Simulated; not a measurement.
## What uniaxial strain ε_xx = +0.94 % does to CoSi2

Take CoSi2 in a hypothetical AlB2-type structure (the real compound is cubic, of the fluorite type; here space group P6/mmm, No. 191; a = 4.120 Å, c = 2.479 Å; relaxed with 0.1 eV smearing) as the base. Axes: x lies along a and z along c of the hexagonal cell.

Modification: uniaxial strain ε_xx = +0.94 %, all other strain components held at zero, atoms relaxed at fixed cell.

All numbers come from PBEsol, scalar-relativistic without spin-orbit coupling. Γ-centred 16×16×23 mesh, Fermi–Dirac width 0.1 eV.

The volume per atom increases by 0.11 Å³ (12.15 Å³ → 12.26 Å³) and the space group changes from P6/mmm (No. 191) to Cmmm (No. 65). The shortest interatomic distance rises by 1.1 pm (237.8 pm → 238.9 pm) and the energy goes up by 0.4 meV/atom. The pressure goes from zero to -1.4 GPa and the band gap is still zero. The largest internal atomic displacement is 0.006 Å and the stress (xx, yy, zz, yz, xz, xy; compression positive) is (-1.2, -2.2, -0.8, 0.0, 0.0, 0.0) GPa.

Each relaxation kept the symmetry of its starting cell. Stretching along x gives a larger tensile stress along y than along x, so C12 exceeds C11: the hexagonal base is mechanically unstable against in-plane shear and is held only by its symmetry. In one run the seeded moments were lost during the SCF. No spin polarisation for CoSi2.
